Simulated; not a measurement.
Start of a relaxation of GaN-ML on ZnO-ML (facing N atop O, held by symmetry; ZnO-ML and GaN-ML a predicted or substrate-bound sheet, here free; layers strained to one cell):

```
CELL_PARAMETERS angstrom
      3.27111     0.00000     0.00000
     -1.63556     2.83287     0.00000
      0.00000     0.00000    21.35000
ATOMIC_POSITIONS crystal
  Zn 0.33333 0.66667 0.42155
  O  0.66667 0.33333 0.42155
  Ga 0.00000 0.00000 0.57845
  N  0.66667 0.33333 0.57845
```

Computed with PBE+D3(BJ) (plane waves to 420 eV, PAW). Spin–orbit coupling is left out. Its k-point mesh 12×12×1, Fermi–Dirac width 0.01 eV. A dipole correction is on.

Held fixed: the whole cell; free forces relaxed under 0.012 eV/Å.

**Question.** What does it relax into, and how much energy is released?

**Answer.** The energy falls by 0.015 eV, and the end has space group P3m1, which the start had and the run cannot lower; the largest move of an atom within the cell is 0.145 Å (O2).

```
CELL_PARAMETERS angstrom
      3.27111     0.00000     0.00000
     -1.63556     2.83287     0.00000
      0.00000     0.00000    21.35000
ATOMIC_POSITIONS crystal
  Zn 0.33333 0.66667 0.41595
  O  0.66667 0.33333 0.41476
  Ga 0.00000 0.00000 0.58431
  N  0.66667 0.33333 0.58498
```
